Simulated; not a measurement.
**(BP)7/(BAs)7 zinc blende (110) superlattice on BP**

A (110) superlattice of 7 layers of BP and 7 of BAs (both in the zinc blende type), in-plane lattice that of BP; the cell holds B14P7As7.

Level of theory: PBE (plane waves to 420 eV, PAW). No spin–orbit coupling; PBE gaps are too small against experiment. Its k-point mesh 7×5×1, Fermi–Dirac width 0.01 eV.

```
Quantity                                                                               Result
----------------------------------------------------------------------  ---------------------
period                                                                                23.40 Å
in-plane lattice vector                                                               3.216 Å
strain of bulk BAs held on this lattice, in plane and along the normal  -5.43 %, then +2.15 %
PBE gap of the superlattice over the mesh and listed points off it                    0.34 eV
```

```yaml
crystal:
  lattice:
    - [3.21619, 0.00000, 0.00000]
    - [0.00000, 4.54849, 0.00000]
    - [0.00000, 0.00000, 23.39657]
  atoms:
    - { symbol: B, position: [0.00000, 0.01022, 0.99964] }
    - { symbol: P, position: [0.50000, 0.25404, 0.99835] }
    - { symbol: B, position: [0.50000, 0.50784, 0.06672] }
    - { symbol: P, position: [0.00000, 0.75656, 0.06716] }
    - { symbol: B, position: [0.00000, 0.00701, 0.13572] }
    - { symbol: P, position: [0.50000, 0.25699, 0.13553] }
    - { symbol: B, position: [0.50000, 0.50721, 0.20436] }
    - { symbol: P, position: [0.00000, 0.75723, 0.20436] }
    - { symbol: B, position: [0.00000, 0.00701, 0.27300] }
    - { symbol: P, position: [0.50000, 0.25699, 0.27319] }
    - { symbol: B, position: [0.50000, 0.50784, 0.34200] }
    - { symbol: P, position: [0.00000, 0.75656, 0.34156] }
    - { symbol: B, position: [0.00000, 0.01022, 0.40908] }
    - { symbol: P, position: [0.50000, 0.25404, 0.41037] }
    - { symbol: B, position: [0.50000, 0.48579, 0.48037] }
    - { symbol: As, position: [0.00000, 0.75031, 0.48172] }
    - { symbol: B, position: [0.00000, 0.98747, 0.55613] }
    - { symbol: As, position: [0.50000, 0.24810, 0.55561] }
    - { symbol: B, position: [0.50000, 0.48807, 0.63003] }
    - { symbol: As, position: [0.00000, 0.74769, 0.63024] }
    - { symbol: B, position: [0.00000, 0.98796, 0.70436] }
    - { symbol: As, position: [0.50000, 0.24744, 0.70436] }
    - { symbol: B, position: [0.50000, 0.48807, 0.77869] }
    - { symbol: As, position: [0.00000, 0.74769, 0.77848] }
    - { symbol: B, position: [0.00000, 0.98747, 0.85259] }
    - { symbol: As, position: [0.50000, 0.24810, 0.85310] }
    - { symbol: B, position: [0.50000, 0.48579, 0.92835] }
    - { symbol: As, position: [0.00000, 0.75031, 0.92700] }
```
